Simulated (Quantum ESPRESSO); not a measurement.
**Worked example: self-consistent single point of SrCo2P2 (I4mm, 5 atoms in the cell) in Quantum ESPRESSO**

Method of the run: PBEsol, PSlibrary PAW (PBE) pseudopotentials (plane waves; Quantum ESPRESSO 7.5).

Input as run:

```fortran
&CONTROL
   calculation = 'scf'
   prefix = 'Sr(CoP)2'
   outdir = './out'
   pseudo_dir = './'
   tprnfor = .true.
   tstress = .true.
/
&SYSTEM
   ibrav = 7
   celldm(1) = 7.14912873
   celldm(3) = 3.0212415243
   nat = 5
   ntyp = 3
   ecutwfc = 50
   ecutrho = 350
   occupations = 'smearing'
   smearing = 'fd'
   degauss = 0.0073499
   nspin = 2
   starting_magnetization(2) = 0.333
   input_dft = 'pbesol'
/
&ELECTRONS
   conv_thr = 1.0e-11
   mixing_beta = 0.4
/
ATOMIC_SPECIES
Sr    87.6200  Sr.pbe-spn-kjpaw_psl.1.0.0.UPF
Co    58.9332  Co.pbe-n-kjpaw_psl.1.0.0.UPF
P     30.9738  P.pbe-n-kjpaw_psl.1.0.0.UPF
ATOMIC_POSITIONS {crystal}
Sr    0.00000000    0.00437500    0.00437500
Co   -0.50000000    0.25000000    0.75000000
Co   -0.50000000    0.75000000    0.25000000
P     0.00000000    0.65404000    0.65404000
P     0.00000000    0.34596000    0.34596000
K_POINTS {automatic}
6 6 6  0 0 0
```

The program printed (abridged):

```
     file Sr.pbe-spn-kjpaw_psl.1.0.0.UPF: wavefunction(s)  4P renormalized
     file Co.pbe-n-kjpaw_psl.1.0.0.UPF: wavefunction(s)  4S 3D renormalized
     file P.pbe-n-kjpaw_psl.1.0.0.UPF: wavefunction(s)  3S 3P renormalized
     G-vector sticks info
     --------------------
     sticks:   dense  smooth     PW     G-vecs:    dense   smooth      PW
     Sum        2271    1295    433                61077    26293    5061

     bravais-lattice index     =            7
     lattice parameter (alat)  =       7.1491  a.u.
     unit-cell volume          =     551.9691 (a.u.)^3
     number of atoms/cell      =            5
     number of atomic types    =            3
     number of electrons       =        38.00
     number of Kohn-Sham states=           23
     kinetic-energy cutoff     =      50.0000  Ry
     charge density cutoff     =     350.0000  Ry
     scf convergence threshold =      1.0E-11
     mixing beta               =       0.4000
     number of iterations used =            8  plain     mixing
     Exchange-correlation= PBESOL
                           (   1   4  10   8   0   0   0)

     crystal axes: (cart. coord. in units of alat)
               a(1) = (   0.500000  -0.500000   1.510621 )
               a(2) = (   0.500000   0.500000   1.510621 )
               a(3) = (  -0.500000  -0.500000   1.510621 )

     reciprocal axes: (cart. coord. in units 2 pi/alat)
               b(1) = (  1.000000 -1.000000  0.000000 )
               b(2) = (  0.000000  1.000000  0.330990 )
               b(3) = ( -1.000000  0.000000  0.330990 )

     ./Sr.pbe-spn-kjpaw_psl.1.0.0.UPF
     Pseudo is Projector augmented-wave + core cor, Zval = 10.0
     Shape of augmentation charge: PSQ
     Using radial grid of 1221 points,  6 beta functions with:
     Q(r) pseudized with 0 coefficients

     ./Co.pbe-n-kjpaw_psl.1.0.0.UPF
     Pseudo is Projector augmented-wave + core cor, Zval =  9.0
     Shape of augmentation charge: PSQ
     Using radial grid of 1193 points,  6 beta functions with:
     Q(r) pseudized with 0 coefficients

     ./P.pbe-n-kjpaw_psl.1.0.0.UPF
     Pseudo is Projector augmented-wave + core cor, Zval =  5.0
     Shape of augmentation charge: PSQ
     Using radial grid of 1147 points,  6 beta functions with:
     Q(r) pseudized with 0 coefficients

     atomic species   valence    mass     pseudopotential
     Sr               10.00    87.62000     Sr( 1.00)
     Co                9.00    58.93320     Co( 1.00)
     P                 5.00    30.97380     P ( 1.00)

     Starting magnetic structure
     atomic species   magnetization
     Sr              0.000
     Co              0.333
     P               0.000

      8 Sym. Ops. (no inversion) found

   Cartesian axes

     site n.     atom                  positions (alat units)
         1        Sr     tau(   1) = (   0.0000000   0.0000000   0.0132179  )
         2        Co     tau(   2) = (  -0.5000000   0.0000000   0.7553104  )
         3        Co     tau(   3) = (   0.0000000   0.5000000   0.7553104  )
         4        P      tau(   4) = (   0.0000000   0.0000000   1.9760128  )
         5        P      tau(   5) = (   0.0000000   0.0000000   1.0452287  )

     number of k points=    30  Fermi-Dirac smearing, width (Ry)=  0.0073
                       cart. coord. in units 2pi/alat
        k(    1) = (   0.0000000   0.0000000   0.0000000), wk =   0.0046296
        k(    2) = (  -0.1666667   0.0000000   0.0551650), wk =   0.0370370
        k(    3) = (  -0.3333333   0.0000000   0.1103299), wk =   0.0370370
   [... 27 lines left out ...]

     Dense  grid:    61077 G-vectors     FFT dimensions: (  72,  72,  72)

     Smooth grid:    26293 G-vectors     FFT dimensions: (  54,  54,  54)

     Initial potential from superposition of free atoms

     starting charge      37.9917, renormalised to      38.0000

     Self-consistent Calculation

     iteration #  1     ecut=    50.00 Ry     beta= 0.40
     Davidson diagonalization with overlap
     ethr =  1.00E-02,  avg # of iterations =  4.3

     total energy              =    -684.29664460 Ry
     estimated scf accuracy    <       0.94071439 Ry

     total magnetization       =     2.04 Bohr mag/cell
     absolute magnetization    =     2.09 Bohr mag/cell

     iteration #  2     ecut=    50.00 Ry     beta= 0.40
     Davidson diagonalization with overlap
     ethr =  2.48E-03,  avg # of iterations =  6.3

     total energy              =    -683.98797116 Ry
     estimated scf accuracy    <       8.28161642 Ry

     total magnetization       =     2.69 Bohr mag/cell
     absolute magnetization    =     3.04 Bohr mag/cell

     iteration #  3     ecut=    50.00 Ry     beta= 0.40
     Davidson diagonalization with overlap
     ethr =  2.48E-03,  avg # of iterations =  3.8

     total energy              =    -684.74938611 Ry
     estimated scf accuracy    <       0.06161240 Ry

     total magnetization       =     1.78 Bohr mag/cell
     absolute magnetization    =     2.02 Bohr mag/cell

   [... 16 blocks of this kind left out ...]

     iteration # 20     ecut=    50.00 Ry     beta= 0.40
     Davidson diagonalization with overlap
     ethr =  4.26E-13,  avg # of iterations =  2.5

     total energy              =    -684.77931021 Ry
     estimated scf accuracy    <          4.1E-11 Ry

     total magnetization       =     0.73 Bohr mag/cell
     absolute magnetization    =     0.78 Bohr mag/cell

     iteration # 21     ecut=    50.00 Ry     beta= 0.40
     Davidson diagonalization with overlap
     ethr =  1.09E-13,  avg # of iterations =  2.8

     Magnetic moment per site  (integrated on atomic sphere of radius R)
     atom   1 (R=0.346)  charge=  8.1909  magn=  0.0058
     atom   2 (R=0.238)  charge=  7.0775  magn=  0.3501
     atom   3 (R=0.238)  charge=  7.0775  magn=  0.3501
     atom   4 (R=0.238)  charge=  2.4505  magn=  0.0026
     atom   5 (R=0.238)  charge=  2.4442  magn=  0.0020

     End of self-consistent calculation

 ------ SPIN UP ------------

          k = 0.0000 0.0000 0.0000 (  3277 PWs)   bands (ev):

   -24.0556  -6.1980  -6.0212  -6.0212  -1.8337   0.5950   5.2134   6.5187
     6.8466   6.8466   7.3804   7.5001   7.5001   9.4155   9.6638   9.8075
    10.2310  10.2310  10.4280  11.9068  13.4450  13.4450  14.4331

          k =-0.1667 0.0000 0.0552 (  3301 PWs)   bands (ev):

   -24.0490  -6.1794  -6.1427  -6.0102  -1.5589   0.5214   5.4847   6.4955
     6.7199   6.7803   7.1113   7.4099   7.5980   9.3149   9.6360   9.7204
     9.8393   9.9537  10.8920  11.5080  13.0912  13.4618  13.9005

   [... 28 blocks of this kind left out ...]

 ------ SPIN DOWN ----------

          k = 0.0000 0.0000 0.0000 (  3277 PWs)   bands (ev):

   -24.0523  -6.1967  -6.0154  -6.0154  -1.8217   0.6126   5.2833   6.6047
     6.9826   6.9826   7.5596   7.5596   7.8805   9.7343   9.9262  10.0391
    10.4484  10.4484  11.1026  11.9359  13.5858  13.5858  14.4985

          k =-0.1667 0.0000 0.0552 (  3301 PWs)   bands (ev):

   -24.0457  -6.1781  -6.1365  -6.0044  -1.5471   0.5384   5.5553   6.5874
     6.8208   6.9529   7.1651   7.5015   8.0544   9.6084   9.8668   9.9813
    10.1979  10.2205  11.3753  11.6026  13.2329  13.5568  13.9901

   [... 28 blocks of this kind left out ...]

     the Fermi energy is    11.1322 ev

!    total energy              =    -684.77931021 Ry
     estimated scf accuracy    <          2.8E-12 Ry
     smearing contrib. (-TS)   =      -0.00829972 Ry
     internal energy E=F+TS    =    -684.77101049 Ry

     The total energy is F=E-TS. E is the sum of the following terms:
     one-electron contribution =     -46.03002251 Ry
     hartree contribution      =      58.56444758 Ry
     xc contribution           =     -91.88318963 Ry
     ewald contribution        =    -166.75609505 Ry
     one-center paw contrib.   =    -438.66615088 Ry

     total magnetization       =     0.73 Bohr mag/cell
     absolute magnetization    =     0.78 Bohr mag/cell

     convergence has been achieved in  21 iterations

     Forces acting on atoms (cartesian axes, Ry/au):

     atom    1 type  1   force =     0.00000000    0.00000000   -0.00781373
     atom    2 type  2   force =     0.00000000    0.00000000    0.00289053
     atom    3 type  2   force =     0.00000000    0.00000000    0.00289053
     atom    4 type  3   force =     0.00000000    0.00000000   -0.01706551
     atom    5 type  3   force =    -0.00000000    0.00000000    0.01909818

     Total force =     0.027088     Total SCF correction =     0.000001

          total   stress  (Ry/bohr**3)                   (kbar)     P=      -18.39
  -0.00015788  -0.00000000   0.00000000          -23.22       -0.00        0.00
  -0.00000000  -0.00015788  -0.00000000           -0.00      -23.22       -0.00
   0.00000000  -0.00000000  -0.00005936            0.00       -0.00       -8.73

   JOB DONE.
```

The run converged in 21 iterations.

The starting cell comes from a database of computed structures (which also holds hypothetical and non-ambient phases and stackings), without a prior relaxation at this level. Its lattice was rescaled by up to half a per cent. One atom was moved a little off its site on purpose. The moments shrank to a small part of their start, a low-spin state that need not be the lowest.

Cost on one core of a shared machine: roughly 6 min.
